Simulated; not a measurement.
# The (10-11) surface of hcp Be in its 1x1 cell, outermost plane spacing 0.29 Å in the ideal cut

Level of theory: PBE (plane waves to 420 eV, PAW).

Slab: 14 atoms, 10.6 Å thick at the start; k 17x9x1, smearing 0.1 eV, dipole-corrected; all atoms relaxed; held to the part of the start's symmetry that mesh and held atoms allow; no spin, no spin-orbit, no U.

The surface energy (mean of both faces) is 1.89 J/m² and the surface energy before relaxation comes out as 1.94 J/m². The work function of the top face comes out as 5.04 eV and the energy released by relaxation is 0.056 eV. The cost comes out as very roughly 40 core-seconds.
